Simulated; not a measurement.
The reference is Cu in the fcc (Cu type) structure (space group Fm-3m, No. 225; relaxed with 0.1 eV smearing).

```yaml
crystal:
  lattice:
    - [0.00000, 1.75918, 1.75918]
    - [1.75918, 0.00000, 1.75918]
    - [1.75918, 1.75918, 0.00000]
  atoms:
    - { symbol: Cu, position: [0.00000, 0.00000, 0.00000] }
```

Cartesian axes are those of the cell as printed.

All numbers come from an electronic-structure code, LDA, PAW, cutoff 420 eV, without spin-orbit coupling.

For the base:

Shortest interatomic distance: 248.8 pm

The change: uniaxial strain ε_zz = +0.50 %, all other strain components held at zero, atoms relaxed at fixed cell.

The shortest interatomic distance remains 248.8 pm, since the neighbours within the xy plane are untouched by a strain along z.

What does the calculation give for the stress after the change?

The stress (xx, yy, zz, yz, xz, xy; compression positive) amounts to (-0.8, -0.8, -1.2, 0.0, 0.0, 0.0) GPa.

Stability against distortions was not tested. All final runs are without spin polarisation.
